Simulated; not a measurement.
A structure of (Ga,Nb)N alloy cell GaNb3N4 (rock salt start) off equilibrium:

```xyz
16
Lattice="0.0447 4.4280 4.4711 4.3599 0.1139 4.4033 4.4727 4.4729 0.0003" Properties=species:S:1:pos:R:3 pbc="T T T"
Nb     0.1376    -0.0119     0.0674
Nb     2.2496     2.0992     0.0663
Nb     2.1595     0.0780     2.0362
Ga     4.4290     2.2806     2.3452
Nb     0.0446     2.1912     2.4000
Ga     2.2461     4.4633     2.0930
Nb     2.0647     2.2828     4.3700
Nb     4.4254     4.6444     4.3717
N      2.2929     2.3288     2.2189
N      4.3807     4.4166     2.2188
N      4.3912     2.3186     4.4478
N      6.6441     4.5387     4.3934
N      2.2958     4.4134     4.2212
N      4.4243     6.7580     4.6865
N      4.4894     4.5932     6.6552
N      6.5891     6.6936     6.6568
```

The numbers are results of PBE (plane waves to 420 eV, PAW), not measurements. Scalar-relativistic, without spin–orbit coupling; the runs are not spin-polarised. Its k-point mesh 5×5×5, Fermi–Dirac width 0.05 eV.

Q: What forces act on the atoms (eV/Å, in the order given), and what is the pressure?

A: 
| atom | Fx | Fy | Fz |
|---|---|---|---|
| Nb1 | 0.048 | -0.051 | -0.043 |
| Nb2 | 0.048 | -0.040 | -0.031 |
| Nb3 | -0.186 | 0.176 | -0.032 |
| Ga4 | -0.028 | 0.031 | 0.032 |
| Nb5 | 0.164 | -0.155 | 0.040 |
| Ga6 | 0.024 | -0.026 | -0.039 |
| Nb7 | -0.046 | 0.050 | 0.044 |
| Nb8 | -0.048 | 0.040 | 0.031 |
| N9 | -0.039 | -0.060 | -0.011 |
| N10 | 0.059 | 0.039 | -0.002 |
| N11 | -0.056 | 0.055 | -0.054 |
| N12 | 0.054 | -0.053 | 0.052 |
| N13 | -0.015 | 0.009 | 0.066 |
| N14 | 0.011 | -0.005 | -0.058 |
| N15 | -0.002 | -0.010 | 0.011 |
| N16 | 0.012 | 0.001 | -0.005 |

Pressure: -0.33 GPa.
